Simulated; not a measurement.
## A computed series for BaTe: response to strain

Consider BaTe in the rock salt structure (space group Fm-3m, No. 225; a = 7.064 Å). Axes: x, y, z lie along the cube axes.

Strains are applied to the cell and any free atomic positions relax; under biaxial strain the out-of-plane vector relaxes too.

Method: Kohn–Sham DFT with the PBE functional, run with PAW and 420 eV plane waves, without spin-orbit coupling.

Candidates:
(a) biaxial strain −0.83 %, plane normal [111], relaxed out of plane
(b) biaxial strain +1.67 %, plane normal [111], relaxed out of plane
(c) biaxial strain −1.25 %, plane normal [111], relaxed out of plane

Problem. Order them by out-of-plane strain, lowest first.

Solution. (b) biaxial strain +1.67 %, plane normal [111], relaxed out of plane (-1.63 %), (a) biaxial strain −0.83 %, plane normal [111], relaxed out of plane (+0.80 %), (c) biaxial strain −1.25 %, plane normal [111], relaxed out of plane (+1.20 %)

Whether these cells are dynamically stable was not tested.
